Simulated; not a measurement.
Start of a relaxation of zinc blende InAs, (111) cell, strained to AlAs (held in plane at the lattice of AlAs):

```yaml
crystal:
  lattice:
    - [4.05084, 0.00000, 0.00000]
    - [-2.02542, 3.50813, 0.00000]
    - [0.00000, 0.00000, 11.27529]
  atoms:
    - { symbol: In, position: [0.00000, 0.00000, 0.00000] }
    - { symbol: As, position: [0.00000, 0.00000, 0.25000] }
    - { symbol: In, position: [0.33333, 0.66667, 0.33333] }
    - { symbol: As, position: [0.33333, 0.66667, 0.58333] }
    - { symbol: In, position: [0.66667, 0.33333, 0.66667] }
    - { symbol: As, position: [0.66667, 0.33333, 0.91667] }
```

Calculation: PBE (plane waves to 420 eV, PAW). No spin–orbit coupling. Its k-point mesh 9×9×3, Fermi–Dirac width 0.01 eV.

Held fixed: cell quantities a, b, angles; free forces relaxed under 0.01 eV/Å.

What does it relax into, and how much energy is released?

The energy falls by 0.277 eV, and the end has space group R3m, which the start had and the run cannot lower.

```yaml
crystal:
  lattice:
    - [4.05084, 0.00000, 0.00000]
    - [-2.02542, 3.50813, 0.00000]
    - [0.00000, 0.00000, 11.21614]
  atoms:
    - { symbol: In, position: [0.00000, 0.00000, 0.00700] }
    - { symbol: As, position: [0.00000, 0.00000, 0.24300] }
    - { symbol: In, position: [0.33333, 0.66667, 0.34034] }
    - { symbol: As, position: [0.33333, 0.66667, 0.57633] }
    - { symbol: In, position: [0.66667, 0.33333, 0.67367] }
    - { symbol: As, position: [0.66667, 0.33333, 0.90966] }
```
